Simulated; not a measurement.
**Ir: Os on a Ir site, symmetric start**

Consider an 8-atom supercell of Ir in the fcc (Cu type) structure (space group Fm-3m, No. 225; a = 3.8450 Å) at its relaxed geometry.

One thing is altered: a neutral Os on a Ir site, symmetric start, atoms relaxed at fixed cell.

All numbers come from plane-wave PAW DFT at the r2SCAN level (unnamed code 500 eV), no SOC, earlier PAW set. Γ-centred 8×8×8 mesh, Fermi–Dirac width 0.05 eV.

| quantity | base | changed | shift |
|---|---|---|---|
| pressure | 0.3 GPa | -0.7 GPa | -0.91 GPa |
| energy gained by relaxation | – | 0.00 eV | – |
| largest displacement of a host atom from its site in the perfect cell | – | 0.00 Å | – |

Final structure:

```
OsIr7
1.0
    0.00000     3.84505     3.84505
    3.84505     0.00000     3.84505
    3.84505     3.84505     0.00000
Os Ir
1 7
Direct
  0.00000   0.00000   0.00000
  0.00000   0.00000   0.50000
  0.00000   0.50000   0.00000
  0.00000   0.50000   0.50000
  0.50000   0.00000   0.00000
  0.50000   0.00000   0.50000
  0.50000   0.50000   0.00000
  0.50000   0.50000   0.50000
```

In so small a cell the defect repeats every few ångströms: this is an ordered compound, not a dilute defect. Symmetry fixes every atom of this cell in place, so the zero relaxation energy and displacement say nothing about how Ir relaxes around a dilute Os atom. The arrangement may also be a saddle. The base's 0.3 GPa comes from the k-mesh, which is coarser than the one used to relax the cell of Ir. All final runs are without spin polarisation. The defect cell is not spin-polarised.
